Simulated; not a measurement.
A run: Cu3N with a change (uniaxial stress, 0.5 GPa tension along x); r2SCAN (plane waves to 500 eV, PAW, no SOC).

Input:

Input:
```yaml
crystal:
  lattice:
    - [3.7872098737, 0, 0]
    - [0, 3.7872098737, 0]
    - [0, 0, 3.7872098737]
  atoms:
    - { symbol: N, position: [0, 0, 0] }
    - { symbol: Cu, position: [0.5, 0, 0] }
    - { symbol: Cu, position: [0, 0, 0.5] }
    - { symbol: Cu, position: [0, 0.5, 0] }
basis: { ecutwfc: 500, ecutrho_ratio: 4, xc_grid: 4, fft_grid_basis: typed }
kpoints: { mp_grid: { grid: [9, 9, 9] } }
hamiltonian:
  xc: r2scan
  dispersion: none
  pseudopotentials: { kind: paw }
scf: { occupations: { method: fermi_dirac, width: 0.05 } }
relax: { f_tol: 0.005, max_steps: 50, cell: { stress_tol: 0.01, sigma_target: [-0.5, 0, 0, 0, 0, 0] } }
output: { forces: true, stress: true }
checkpoint: { write: state.ck, write_every: 1000 }
```

Output (explanatory and most iteration lines left out):

```
Relaxation: its limit of steps is 50 (relax.max_steps)
Pseudopotential: N, paw, valence charge 5
Pseudopotential: Cu, paw, valence charge 19
Crystal: 4 atoms, lattice volume = 54.320 Å³
Basis set: ecut = 500 eV, 1357 PW (Γ), exchange–correlation on 120×120×120 points (64 copies of the dense FFT grid, shifted against one another)
Bands: 38, of which v1, the nominal top of the filled ones, is band 31 counted from 1 (30 counted from 0)
Symmetry: 16 space group operations
k-points: 75 of 729
Functional: x = r2scan, c = r2scan; τ floored in thin density (d = 2e-4 eV/Å³)
SCF iter   1: F=—  HF=-20277.645199 eV  |F-HF|=—  |Δ(HF+E_count)|=         —  Δρ=3.93e-2  dr2=5.02e-1  dr2_τ=9.86e-2  ethr=1.77e-3  ⟨swp⟩=6.0  Hψ=9999  notcnv=0  defer=43
SCF iter   2: F=—  HF=-20277.625954 eV  |F-HF|=—  |Δ(HF+E_count)|=   1.92e-2  Δρ=1.89e-2  dr2=8.96e-2  dr2_τ=5.56e-3  ethr=8.09e-4  ⟨swp⟩=2.2  Hψ=5006  notcnv=0  defer=124
SCF 1 converged in 10 iterations: F = -20277.577407 eV  dr2 = 3.95e-8
relax step   1: F+E_penalty+E_count = -20277.57740741 eV  Δ(F+E_penalty+E_count) = +0.000e0 eV  max|allowed force component| = 9.466e-30 eV/Å  Δτ_max = 0.0000 Å  P = -0.002 GPa  Ω = 54.320 Å³  (10 SCF iters, dr2 threshold 1.00e-7 eV, accepted)
[... steps on the carried basis left out ...]
relax step   4: F+E_penalty+E_count = -20277.57722712 eV  Δ(F+E_penalty+E_count) = -3.844e-5 eV  max|allowed force component| = 2.850e-29 eV/Å  Δτ_max = 0.0000 Å  P = -0.160 GPa  Ω = 54.388 Å³  stress off target by 7.06e-3 GPa  SCF on the basis re-selected at this cell (its energy is not comparable with the rows above)  (9 SCF iters)
SCF converged after 9 iterations
Free energy (F): -20277.577227 eV
Internal energy: -20277.577198 eV  (E = F + TS)
E sigma→0 (E₀):  -20277.577213 eV
Entropy (-TS):   -0.000029 eV (-0.007 meV/atom)
Fermi energy:    11.599076 eV
--- Forces (eV/Å), atoms counted from 1 ---
  atom   1  N      0.00000000     0.00000000     0.00000000
  atom   2  Cu     0.00000000    -0.00000000     0.00000000
  atom   3  Cu     0.00000000     0.00000000     0.00000000
  atom   4  Cu    -0.00000000     0.00000000     0.00000000
--- Stress (GPa, compression-positive) ---
       -0.495588      -0.000000       0.000000
       -0.000000       0.007058       0.000000
        0.000000       0.000000       0.007058
  P = ⅓ Tr σ = -0.1605 GPa (-1.605 kbar)
--- Relaxed structure (3 steps of the walk, 3 accepted, 1 SCFs on fresh bases) ---
  cell:  # Å, volume = 54.3877 Å³
    - [3.794955406690159, 2.311115933264683e-33, 0.0]
    - [2.311115933264683e-33, 3.785705975361361, 0.0]
    - [0.0, 0.0, 3.785705975361361]
  atoms:
    - { symbol: N, position: [-2.513455854232436e-88, -2.3278899044889645e-39, 0.0] }
    - { symbol: Cu, position: [0.5, -2.327889904446747e-39, 0.0] }
    - { symbol: Cu, position: [-1.5080735125394616e-87, -5.4317431104742505e-39, 0.5] }
    - { symbol: Cu, position: [4.276423536147513e-50, 0.5, 0.0] }
```

Load acts through the strain it causes; cell and atoms are relaxed under it. sigma_target is in GPa, compression positive, in the order xx, yy, zz, yz, xz, xy. Beyond what the load breaks, stability against distortions was not tested. All final runs are without spin polarisation. The cell was made from Cu$_{3}$N (space group Pm-3m, No. 221) by this change: uniaxial stress, 0.5 GPa tension along x.
